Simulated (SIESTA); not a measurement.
A relaxation of cell and atoms of CdF₂ (Fm-3m, 3 atoms in the cell) with SIESTA.

Method of the run: GGA PBEsol, numerical atomic orbitals DZP, PseudoDojo PBEsol standard norm-conserving potentials (rewritten from UPF to PSML) (SIESTA).

```yaml
crystal:
  lattice:
    - [0.00000, 2.72077, 2.72077]
    - [2.72077, 0.00000, 2.72077]
    - [2.72077, 2.72077, 0.00000]
  atoms:
    - { symbol: Cd, position: [0.00000, 0.00000, 0.00000] }
    - { symbol: F, position: [0.25000, 0.25000, 0.25000] }
    - { symbol: F, position: [0.75000, 0.75000, 0.75000] }
```

Reference input (self-consistent single point, DFT, GGA PBEsol, numerical atomic orbitals DZP, PseudoDojo PBEsol standard norm-conserving potentials (rewritten from UPF to PSML)): XC.functional = GGA; XC.authors = PBEsol; potentials = PseudoDojo PBEsol standard; PAO.BasisSize = DZP; PAO.EnergyShift = 0.01 Ry; MeshCutoff = 350 Ry; kgrid.MonkhorstPack = 7 7 7; OccupationFunction = FD; ElectronicTemperature = 0.02 eV; MaxSCFIterations = 150; SCF.Mixer.Method = Pulay; SCF.Mixer.Weight = 0.25. This run's input differs from it in these lines:

```diff
@@ -42,2 +42,7 @@
 Diag.ParallelOverK           true
+MD.TypeOfRun                 CG
+MD.Steps                     40
+MD.MaxForceTol               0.02 eV/Ang
+MD.VariableCell              true
+MD.MaxStressTol              0.05 GPa
 WriteForces                  true
```

Log, with long lists cut:

```
        iscf     Eharris(eV)        E_KS(eV)     FreeEng(eV)     dDmax    Ef(eV) dHmax(eV)
   scf:    1    -6102.495322    -6101.273096    -6101.273096  1.587847 -4.470918 10.114506
   scf:    2    -6105.053082    -6103.471226    -6103.471226  0.280574 -4.246060  4.454923
   scf:    3    -6103.990720    -6103.834987    -6103.834987  0.185876 -5.337205  0.630963
   scf:    4    -6103.850434    -6103.848055    -6103.848055  0.044956 -5.601537  0.125937
   scf:    5    -6103.849163    -6103.848647    -6103.848647  0.002783 -5.584565  0.083694
   scf:    6    -6103.849531    -6103.849218    -6103.849218  0.007893 -5.542622  0.011314
   scf:    7    -6103.849224    -6103.849224    -6103.849224  0.000695 -5.546898  0.002722
   scf:    8    -6103.849224    -6103.849224    -6103.849224  0.000123 -5.546182  0.000650
   scf:    9    -6103.849224    -6103.849224    -6103.849224  0.000034 -5.546404  0.000036
SCF Convergence by DM+H criterion
max |DM_out - DM_in|         :     0.0000342205
max |H_out - H_in|      (eV) :     0.0000364796
SCF cycle converged after 9 iterations

Using DM_out to compute the final energy and forces

siesta: E_KS(eV) =            -6103.8492

siesta: E_KS - E_eggbox =     -6103.8492

siesta: Atomic forces (eV/Ang):
     1   -0.000000   -0.000000   -0.000000
     2    0.000010    0.000010    0.000010
     3   -0.000010   -0.000010   -0.000010
   Tot    0.000000    0.000000    0.000000
   Max    0.000010
   Res    0.000008    sqrt( Sum f_i^2 / 3N )
   Max    0.000010    constrained

Stress tensor Voigt[x,y,z,yz,xz,xy] (kbar):       96.79       96.79       96.79       -0.17       -0.17       -0.17
(Free)E + p*V (eV/cell)    -6106.2826
Target enthalpy (eV/cell)    -6103.8492

   [... lines left out ...]
siesta: Pressure (static):        -96.78567720  kBar
siesta: Pressure (total):        -96.78567720  kBar
No target stress found, assuming hydrostatic MD.TargetPressure.
Target stress (kBar)
outcell: Cell volume (Ang**3)        :     37.2314
        iscf     Eharris(eV)        E_KS(eV)     FreeEng(eV)     dDmax    Ef(eV) dHmax(eV)
siesta: Pressure (static):         -0.46947092  kBar
siesta: Pressure (total):         -0.46947092  kBar
outcell: Cell volume (Ang**3)        :     37.2314
siesta: FreeEng =     -6103.951287
   [... lines left out ...]
siesta:     0.000293   -0.000079   -0.000079
siesta:    -0.000079    0.000293   -0.000079
siesta:    -0.000079   -0.000079    0.000293

siesta: Cell volume =         37.231366 Ang**3

siesta: Pressure (static):
siesta:                Solid            Molecule  Units
siesta:          -0.00000319         -0.00000314  Ry/Bohr**3
siesta:          -0.00029302         -0.00028815  eV/Ang**3
siesta:          -0.46947092         -0.46165989  kBar
```

The run converged. 

Summary of the result:
- Free energy E − TS: -6103.9513 eV
- Top of the valence band (on the code's own zero): -6.59 eV
- Gap on the k-point mesh: 3.23 eV
- Pressure: -0.05 GPa
- Final cell: a = b = c = 3.7483 Å, α = β = γ = 59.99°
- Final volume per atom: 12.41 Å³
- Relaxation steps: 7

The starting cell comes from a database of computed structures (which also holds hypothetical and non-ambient phases and stackings), without a prior relaxation at this level. Its lattice was rescaled by a random factor within 2.5 % of one. Values carry the incompleteness of an atom-centred basis.
